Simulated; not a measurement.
A structure of fcc Ag (0 0 1) on tetragonal BaTiO3 (0 0 1) (film strained to the substrate, started from cuts of the bulks and a machine-learned relaxation; slabs Ba4Ti4O12 and Ag12, which can lie off the formulas) off equilibrium:

```yaml
crystal:
  lattice:
    - [3.98572, 0.00000, -0.00454]
    - [0.00000, 3.98572, -0.00478]
    - [-1.36589, 0.29554, 32.40255]
  atoms:
    - { symbol: Ba, position: [0.04466, 0.99982, 0.06188] }
    - { symbol: Ti, position: [0.56672, 0.49968, 0.12446] }
    - { symbol: O, position: [0.53110, 0.48856, 0.06663] }
    - { symbol: O, position: [0.54988, 0.98037, 0.12669] }
    - { symbol: O, position: [0.04749, 0.48246, 0.12663] }
    - { symbol: Ba, position: [0.08269, 0.99106, 0.19022] }
    - { symbol: Ti, position: [0.61089, 0.49433, 0.25232] }
    - { symbol: O, position: [0.57330, 0.48125, 0.19302] }
    - { symbol: O, position: [0.58795, 0.96843, 0.25519] }
    - { symbol: O, position: [0.08506, 0.47168, 0.25520] }
    - { symbol: Ba, position: [0.12564, 0.98257, 0.31793] }
    - { symbol: Ti, position: [0.65474, 0.48532, 0.37956] }
    - { symbol: O, position: [0.61456, 0.47026, 0.32042] }
    - { symbol: O, position: [0.63075, 0.95654, 0.38302] }
    - { symbol: O, position: [0.12732, 0.45960, 0.38298] }
    - { symbol: Ba, position: [0.17155, 0.97154, 0.44689] }
    - { symbol: Ti, position: [0.70272, 0.47713, 0.50494] }
    - { symbol: O, position: [0.65812, 0.45844, 0.44745] }
    - { symbol: O, position: [0.66927, 0.93489, 0.51018] }
    - { symbol: O, position: [0.16334, 0.44118, 0.51018] }
    - { symbol: Ag, position: [0.12303, 0.44300, 0.68284] }
    - { symbol: Ag, position: [0.62285, 0.94299, 0.68285] }
    - { symbol: Ag, position: [0.59598, 0.44778, 0.61630] }
    - { symbol: Ag, position: [0.09509, 0.94774, 0.61632] }
    - { symbol: Ag, position: [0.17254, 0.43343, 0.81879] }
    - { symbol: Ag, position: [0.67251, 0.93342, 0.81880] }
    - { symbol: Ag, position: [0.64905, 0.43817, 0.75088] }
    - { symbol: Ag, position: [0.14901, 0.93819, 0.75086] }
    - { symbol: Ag, position: [0.21371, 0.42508, 0.95405] }
    - { symbol: Ag, position: [0.71291, 0.92452, 0.95394] }
    - { symbol: Ag, position: [0.69370, 0.42881, 0.88682] }
    - { symbol: Ag, position: [0.19355, 0.92887, 0.88681] }
```

Calculation: PBE (plane waves to 420 eV, PAW). No spin–orbit coupling; the runs are not spin-polarised. Its k-point mesh 8×8×1, Fermi–Dirac width 0.05 eV.

Q: What forces act on the atoms (eV/Å, in the order given), and what is the pressure?

A: 
```csv
atom,Fx,Fy,Fz
Ba1,-0.017,-0.004,0.469
Ti2,0.048,0.041,-0.522
O3,-0.017,-0.001,0.108
O4,-0.021,0.011,0.059
O5,0.005,-0.009,0.069
Ba6,-0.038,-0.046,0.037
Ti7,0.078,0.076,-0.257
O8,0.005,-0.008,0.199
O9,0.029,-0.047,0.026
O10,-0.038,0.016,0.026
Ba11,-0.057,-0.066,0.059
Ti12,0.093,0.082,-0.200
O13,0.024,0.018,0.136
O14,0.022,-0.052,-0.044
O15,-0.032,0.026,-0.039
Ba16,-0.081,-0.078,0.036
Ti17,-0.110,-0.099,-0.483
O18,0.048,0.032,0.203
O19,0.016,0.102,0.202
O20,0.091,-0.001,0.195
Ag21,-0.015,-0.001,0.018
Ag22,-0.004,0.002,0.018
Ag23,-0.023,0.000,-0.014
Ag24,0.011,0.000,-0.168
Ag25,-0.007,0.001,0.041
Ag26,-0.008,0.001,0.034
Ag27,-0.010,0.001,-0.011
Ag28,-0.005,-0.001,-0.020
Ag29,0.010,-0.003,0.004
Ag30,0.012,0.003,-0.083
Ag31,-0.004,0.002,-0.056
Ag32,-0.004,0.001,-0.041
```

Pressure: 0.42 GPa.
